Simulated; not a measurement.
Consider HfN in the rock salt structure (space group Fm-3m, No. 225; a = 4.5482 Å; relaxed with 0.1 eV smearing). Axes: x, y, z lie along the cube axes.

The values are results of plane-wave PAW DFT at the PBE level (unnamed code 420 eV), spin-orbit coupling left out, not measurements.

One thing is altered: the cell is stretched by 1.82 % along y with no lateral relaxation; the atoms relax in the strained cell.

### Question
Predict the stress tensor and what it implies for the stiffness.

### Answer
Stress of the strained cell less that of the base (GPa, compression positive):
```
   -1.9     0.0     0.0
    0.0    -9.3     0.0
    0.0     0.0    -1.9
```

Then −Δσ_ii/ε with ε = 0.0182 gives secant stiffness values (nonlinear terms included at this strain): C22 ≈ 511 GPa, C12 ≈ 105 GPa and C23 ≈ 105 GPa.

As a check, the harmonic strain energy −½ V₀ Δσ:ε is 6.2 meV/atom; the computed energy rise is 6.4 meV/atom.

Whether these cells are dynamically stable was not tested. All final runs are without spin polarisation.
